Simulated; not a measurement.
Start from SrO in the rock salt structure (space group Fm-3m, No. 225; a = 5.122 Å).

Method: PBEsol, PAW, 420 eV (scalar-relativistic without spin-orbit coupling).

Base values:

```
Item                                   Result
----------------------------  ---------------
Gap between the host's bands          3.20 eV
Gap character                 indirect, Γ → X
```

The change: hole doping at 3.0×10^21 cm⁻³ (0.101 per cell), with a uniform compensating background at fixed cell and a 300 K Fermi–Dirac width.

Question: Estimate the effect on the gap between the host's bands.

Answer: The gap between the host's bands goes up by 0.207 eV, from 3.20 eV to 3.40 eV.

Question: What happens to the gap character?

Answer: The gap character stays indirect, Γ → X.

Carriers are added with a uniform compensating background; total energy and stress of such cells depend on the potential's zero and are not compared; many-body gap narrowing is missing at this level. All runs are without spin polarisation, so a magnetic state of the holes in the O 2p bands was not tested, nor was stability against distortions.
